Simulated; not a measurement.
## Smallest direct gap on the k points sampled of PbS (Cmcm, No. 63, 4 atoms in the cell; start mp-1018115; high-pressure phase) at several levels of theory

No measured value is used here.

| level (code) | value (eV) | cell (Å³/atom) |
|---|---|---|
| LDA | 0.90 | 24.26 |
| PBEsol | 0.97 | 25.15 |
| r²SCAN | 1.56 | 26.70 |
| r²SCAN+rVV10 | ? | 25.81 |
| dielectric-dependent PBEsol hybrid | 1.25 | 25.15 |
| HSE06 | ? | 26.94 |
| PBE0 | 2.19 | 25.15 |
| r²SCAN0 | 2.72 | 26.57 |

**Question.** Some entries are withheld; supply them.

**Answer.** 
- r²SCAN+rVV10, value (eV): 1.46
- HSE06, value (eV): 1.88

At these levels the smallest gap is indirect and lower: r²SCAN 1.38, r²SCAN+rVV10 1.33, HSE06 1.66, r²SCAN0 2.45 eV. Computed values are for a static lattice. Levels without +SOC have no spin–orbit coupling; where heavier elements are present it shifts gaps, mostly down, and can invert bands.  HSE06, r²SCAN0: the relaxation could not lower the start's symmetry, so the cell can be a saddle point above a distorted one. Values are at the level's own equilibrium cell; dielectric-dependent PBEsol hybrid at the PBEsol cell; PBE0 at the PBEsol cell. Cutoffs and k meshes differ between the levels. The program's density-functional and Hartree–Fock values are scalar-relativistic unless marked +SOC, with PAW data made under PBE.

A start named mp-… is a Materials Project structure, which need not be a measured phase.
